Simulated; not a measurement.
Starting structure for a slab of composition MoP (16 atoms a cell, 20.5 Å from the lowest to the highest atom), built from the crystal MoP of space group 187, at the in-plane lattice given.

```xyz
16
Lattice="3.2348 0.0000 0.0000 0.0000 3.1823 0.0000 0.0000 0.0000 38.0000" Properties=species:S:1:pos:R:3 pbc="T T T"
Mo     1.7490     0.0000     8.0000
P      0.1316     1.5911     8.9338
Mo     0.1316     0.0000    10.8014
P      1.7490     1.5911    11.7352
Mo     1.7490     0.0000    13.6028
P      0.1316     1.5911    14.5366
Mo     0.1316     0.0000    16.4042
P      1.7490     1.5911    17.3379
Mo     1.7490     0.0000    19.2055
P      0.1316     1.5911    20.1393
Mo     0.1316     0.0000    22.0069
P      1.7490     1.5911    22.9407
Mo     1.7490     0.0000    24.8083
P      0.1316     1.5911    25.7421
Mo     0.1316     0.0000    27.6097
P      1.7490     1.5911    28.5435
```

Computed with PBE (plane waves to 420 eV, PAW).

Model: 16-atom slab, 9x9x1 mesh, Fermi-Dirac 0.1 eV, dipole correction, all atoms relaxed; held to the start's symmetry, so lower structures may exist; no spin, no spin-orbit, no U.

### Question
Where do the atoms end up after relaxation, and how much energy is released?

### Answer
the energy falls by 0.31 eV. Largest moves (Å, atoms counted from 1):

| atom | Δx | Δy | Δz |
|---|---|---|---|
| Mo1 | 0.00 | 0.00 | 0.16 |
| P2 | 0.00 | 0.00 | -0.11 |
| P16 | 0.00 | 0.00 | 0.11 |
| Mo3 | 0.00 | 0.00 | -0.08 |
| P4 | 0.00 | 0.00 | -0.04 |
| P14 | 0.00 | 0.00 | 0.03 |
| P6 | 0.00 | 0.00 | -0.03 |
| Mo7 | 0.00 | 0.00 | -0.02 |
| Mo13 | 0.00 | 0.00 | 0.02 |
| Mo5 | 0.00 | 0.00 | -0.02 |

Path of the relaxation:

```csv
step,E − E_final (eV),largest force component (eV/Å)
1,0.309,1.808
2,0.014,0.414
3,0.002,0.148
4,0.000,0.013
5,0.000,0.013
```
